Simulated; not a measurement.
## fcc Al (1 1 1) on B12P2 (0 0 1) (film strained to the substrate, started from cuts of the bulks and a machine-learned relaxation; slabs B72P12 and Al16, which can lie off the formulas)

A periodic stack without vacuum, fcc Al (1 1 1) on B12P2 (0 0 1) (film strained to the substrate, started from cuts of the bulks and a machine-learned relaxation; slabs B72P12 and Al16, which can lie off the formulas): substrate slab B72P12, film Al16, surface cells [[-1, -1], [0, -1]] and [[0, -2], [2, -2]], film strained by +4.9 and +4.9 %, outermost planes B/B and Al/Al as cut, which need not be the usual terminations and can put a slab off its formula.

The start was prepared with a machine-learned potential, and the result is one local minimum, with the in-plane cell held and forces under 0.04 eV/Å; the film can end far from its bulk form.

Calculation: PBE (plane waves to 420 eV, PAW). No spin–orbit coupling; the runs are not spin-polarised; PBE gaps are too small against experiment. Its k-point mesh 5×5×1, Fermi–Dirac width 0.05 eV.

| Item | Result |
|---|---|
| interface area | 31.1 Å² |
| period | 32.99 Å |
| heights between the nearest atoms of the two slabs at the two interfaces | 1.97 and 1.97 Å |
| Al–B contacts across the interfaces within 1.22 times the sum of covalent radii | 6, mean 2.15 Å |
| Al–P contacts across the interfaces within 1.22 times the sum of covalent radii | 2, mean 2.43 Å |
| hole barrier (PBE) | 1.43 eV |
| electron barrier (PBE) | 1.04 eV |

```yaml
crystal:
  lattice:
    - [5.99358, 0.00001, 0.00103]
    - [2.99677, 5.19019, 0.06741]
    - [-1.49256, 2.15616, 33.01565]
  atoms:
    - { symbol: B, position: [0.97994, 0.22603, 0.31816] }
    - { symbol: B, position: [0.49694, 0.06253, 0.05860] }
    - { symbol: B, position: [0.97995, 0.75998, 0.31818] }
    - { symbol: B, position: [0.49689, 0.53510, 0.05846] }
    - { symbol: B, position: [0.44602, 0.75997, 0.31817] }
    - { symbol: B, position: [0.02438, 0.53495, 0.05862] }
    - { symbol: B, position: [0.86279, 0.41661, 0.23038] }
    - { symbol: B, position: [0.61202, 0.87645, 0.14598] }
    - { symbol: B, position: [0.86281, 0.72994, 0.23039] }
    - { symbol: B, position: [0.61203, 0.56289, 0.14596] }
    - { symbol: B, position: [0.54940, 0.72995, 0.23037] }
    - { symbol: B, position: [0.92558, 0.56289, 0.14601] }
    - { symbol: P, position: [0.80970, 0.57427, 0.33371] }
    - { symbol: P, position: [0.66435, 0.71948, 0.04153] }
    - { symbol: B, position: [0.19284, 0.68080, 0.07846] }
    - { symbol: B, position: [0.88768, 0.34088, 0.17800] }
    - { symbol: B, position: [0.19298, 0.21113, 0.07855] }
    - { symbol: B, position: [0.88767, 0.80680, 0.17801] }
    - { symbol: B, position: [0.66252, 0.21117, 0.07841] }
    - { symbol: B, position: [0.42176, 0.80678, 0.17798] }
    - { symbol: B, position: [0.25565, 0.69054, 0.35015] }
    - { symbol: B, position: [0.00476, 0.15031, 0.26577] }
    - { symbol: B, position: [0.25568, 0.00400, 0.35014] }
    - { symbol: B, position: [0.00475, 0.83678, 0.26579] }
    - { symbol: B, position: [0.94216, 0.00399, 0.35013] }
    - { symbol: B, position: [0.31830, 0.83678, 0.26579] }
    - { symbol: P, position: [0.02403, 0.02645, 0.09446] }
    - { symbol: P, position: [0.05803, 0.99246, 0.16263] }
    - { symbol: B, position: [0.58708, 0.95212, 0.19839] }
    - { symbol: B, position: [0.28050, 0.61477, 0.29777] }
    - { symbol: B, position: [0.58715, 0.48601, 0.19838] }
    - { symbol: B, position: [0.28050, 0.08080, 0.29775] }
    - { symbol: B, position: [0.05325, 0.48597, 0.19841] }
    - { symbol: B, position: [0.81443, 0.08081, 0.29775] }
    - { symbol: B, position: [0.47025, 0.14239, 0.11043] }
    - { symbol: B, position: [0.22526, 0.58926, 0.02754] }
    - { symbol: B, position: [0.47025, 0.45662, 0.11038] }
    - { symbol: B, position: [0.22541, 0.29412, 0.02765] }
    - { symbol: B, position: [0.15604, 0.45659, 0.11045] }
    - { symbol: B, position: [0.52029, 0.29432, 0.02751] }
    - { symbol: P, position: [0.41692, 0.30032, 0.21396] }
    - { symbol: P, position: [0.45075, 0.26654, 0.28222] }
    - { symbol: B, position: [0.15618, 0.05217, 0.67709] }
    - { symbol: B, position: [0.67327, 0.88883, 0.41752] }
    - { symbol: B, position: [0.15631, 0.57950, 0.67721] }
    - { symbol: B, position: [0.67329, 0.35488, 0.41750] }
    - { symbol: B, position: [0.62878, 0.57973, 0.67706] }
    - { symbol: B, position: [0.20721, 0.35487, 0.41751] }
    - { symbol: B, position: [0.04115, 0.23832, 0.58970] }
    - { symbol: B, position: [0.79045, 0.69821, 0.50529] }
    - { symbol: B, position: [0.04117, 0.55187, 0.58971] }
    - { symbol: B, position: [0.79042, 0.38487, 0.50529] }
    - { symbol: B, position: [0.72760, 0.55185, 0.58967] }
    - { symbol: B, position: [0.10382, 0.38488, 0.50530] }
    - { symbol: P, position: [0.98880, 0.39522, 0.69416] }
    - { symbol: P, position: [0.84353, 0.54060, 0.40197] }
    - { symbol: B, position: [0.37274, 0.50005, 0.43791] }
    - { symbol: B, position: [0.06609, 0.16274, 0.53728] }
    - { symbol: B, position: [0.37271, 0.03404, 0.43793] }
    - { symbol: B, position: [0.06612, 0.62881, 0.53730] }
    - { symbol: B, position: [0.83881, 0.03403, 0.43792] }
    - { symbol: B, position: [0.59999, 0.62880, 0.53727] }
    - { symbol: B, position: [0.42795, 0.52526, 0.70814] }
    - { symbol: B, position: [0.18293, 0.97231, 0.62525] }
    - { symbol: B, position: [0.42772, 0.82048, 0.70802] }
    - { symbol: B, position: [0.18294, 0.65809, 0.62530] }
    - { symbol: B, position: [0.13287, 0.82018, 0.70817] }
    - { symbol: B, position: [0.49713, 0.65813, 0.62523] }
    - { symbol: P, position: [0.20249, 0.84828, 0.45346] }
    - { symbol: P, position: [0.23631, 0.81454, 0.52172] }
    - { symbol: B, position: [0.76555, 0.77385, 0.55768] }
    - { symbol: B, position: [0.46034, 0.43392, 0.65722] }
    - { symbol: B, position: [0.76551, 0.30798, 0.55766] }
    - { symbol: B, position: [0.46017, 0.90359, 0.65711] }
    - { symbol: B, position: [0.23145, 0.30800, 0.55770] }
    - { symbol: B, position: [0.99065, 0.90350, 0.65727] }
    - { symbol: B, position: [0.64847, 0.96456, 0.46991] }
    - { symbol: B, position: [0.39756, 0.42432, 0.38553] }
    - { symbol: B, position: [0.64850, 0.27807, 0.46988] }
    - { symbol: B, position: [0.39754, 0.11086, 0.38555] }
    - { symbol: B, position: [0.33494, 0.27806, 0.46989] }
    - { symbol: B, position: [0.71107, 0.11085, 0.38554] }
    - { symbol: P, position: [0.59518, 0.12227, 0.57305] }
    - { symbol: P, position: [0.62914, 0.08831, 0.64122] }
    - { symbol: Al, position: [0.53678, 0.87064, 0.76777] }
    - { symbol: Al, position: [0.00589, 0.86875, 0.76853] }
    - { symbol: Al, position: [0.53793, 0.33781, 0.76850] }
    - { symbol: Al, position: [0.02823, 0.36054, 0.76788] }
    - { symbol: Al, position: [0.22882, 0.49445, 0.83374] }
    - { symbol: Al, position: [0.72770, 0.49571, 0.83319] }
    - { symbol: Al, position: [0.22935, 0.99414, 0.83315] }
    - { symbol: Al, position: [0.72556, 0.98919, 0.83630] }
    - { symbol: Al, position: [0.92760, 0.12575, 0.89936] }
    - { symbol: Al, position: [0.42365, 0.12068, 0.90248] }
    - { symbol: Al, position: [0.92555, 0.61937, 0.90252] }
    - { symbol: Al, position: [0.42431, 0.62041, 0.90197] }
    - { symbol: Al, position: [0.62489, 0.75429, 0.96781] }
    - { symbol: Al, position: [0.11550, 0.77687, 0.96721] }
    - { symbol: Al, position: [0.64741, 0.24557, 0.96712] }
    - { symbol: Al, position: [0.11625, 0.24431, 0.96787] }
```
